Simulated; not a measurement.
Starting geometry of a relaxation of a model of amorphous Hf$_{17}$O$_{36}$Al, as a machine-learned potential (CHGNet) left it. It is a model cell: composition and starting density were chosen by hand, and all elements were melted together. Formal charges leave 1 hole over.

```xyz
54
Lattice="8.8600 0.0000 0.0000 0.0000 8.8600 0.0000 0.0000 0.0000 8.8600" Properties=species:S:1:pos:R:3 pbc="T T T"
Hf     8.6319     5.0111     2.6939
Hf     7.0500     5.2138     7.0114
Hf     3.5470     6.6907     1.4536
Hf     5.8387     7.5628     3.8343
Hf     5.9483     8.7223     0.0590
Hf     0.6054     3.0843     6.4261
Hf     2.3442     5.7193     4.2849
Hf     0.8923     6.6585     8.3001
Hf     7.8696     2.4095     0.8130
Hf     0.2319     8.2742     2.4056
Hf     6.6375     1.3704     5.5540
Hf     4.1933     6.6210     6.8060
Hf     5.4291     4.4564     3.5991
Hf     4.8918     3.4376     0.2161
Hf     2.0000     2.5372     3.2740
Hf     0.6803     8.3136     5.5655
Hf     2.4398     1.0164     8.7384
O      8.6769     6.4983     1.1499
O      5.7020     5.8773     5.3803
O      2.8971     6.1661     8.4130
O      6.9672     3.9406     8.7086
O      0.6648     2.2038     8.3014
O      4.0953     6.4380     3.5072
O      1.3169     0.6210     3.6165
O      7.0086     3.5530     2.6376
O      3.5613     2.4779     7.7736
O      2.3221     2.4319     5.4784
O      7.9080     0.3501     1.0597
O      3.4518     3.9095     3.6275
O      5.2833     8.6333     5.4316
O      5.0176     4.5172     7.3228
O      2.9971     2.0593     1.5298
O      8.7005     1.2831     5.7875
O      1.2922     8.5266     7.5497
O      4.7063     4.9151     1.5323
O      0.3670     4.8594     7.5052
O      1.9596     8.1925     1.2498
O      5.2236     2.8207     5.0688
O      6.6016     1.0853     7.4569
O      8.3964     6.9761     6.5924
O      5.9771     6.8813     7.9588
O      4.0140     8.5882     8.3208
O      0.5510     6.8615     3.9017
O      5.2025     7.9824     1.8835
O      0.8279     4.2293     4.3054
O      0.4856     3.1475     2.0054
O      7.5285     3.5582     5.9217
O      6.9229     5.9607     3.2453
O      7.4765     8.8114     3.9211
O      5.8102     1.8273     0.9105
O      2.5689     7.3861     5.5908
O      3.0511     4.9527     6.0249
O      1.9815     5.6108     2.1994
Al     3.8171     3.3177     6.1577
```

All values below come from PBE, scalar-relativistic without spin-orbit coupling (plane waves to 420 eV, PAW). Sampling: the zone centre alone; Fermi-Dirac width 0.02 eV; collinear spin, started from a total moment of 1 μB (at the end a net moment of 1.0 μB). The cell may change its volume and shape.

Neighbours within Hf-Hf 3.34 Å, Hf-O 2.74 Å, Hf-Al 3.00 Å, O-O 1.58 Å, O-Al 2.24 Å, Al-Al 2.66 Å count as bonded. Two cations that share two anions don't count as bonded, nor two that share one unless they lie closer than Hf-Hf 3.25 Å, Hf-Al 2.92 Å, Al-Al 2.59 Å.

Question: What does the relaxation do?

Answer: The energy falls by 30 meV/atom in 50 steps, and the largest force component goes from 0.86 to 0.025 eV/Å. Self-consistency was reached. The volume changes by -1.3 %, to 686.6 Å³ (the energy change holds a step of up to some meV/atom where a fresh plane-wave basis is taken at the new cell). Stress components of up to 0.1 GPa stay. Mean coordination at one set of cut-offs (metal atoms count anions alone where O, N, F or Cl are present): Hf 6.41 to 6.47, O 3.17 to 3.19, Al 5.00 to 5.00. A later run seeded with moments kept them.

Question: Which 6 atoms move most, and how (Å, apart from the cell's own change and a common shift)?

Answer: 
| atom | dx | dy | dz |
|---|---|---|---|
| O27 | -0.14 | -0.81 | 0.55 |
| O25 | -0.24 | -0.27 | 0.80 |
| O52 | -0.62 | -0.55 | 0.11 |
| Hf15 | -0.04 | 0.27 | -0.56 |
| O30 | 0.14 | 0.45 | -0.39 |
| Hf9 | 0.11 | 0.17 | -0.57 |
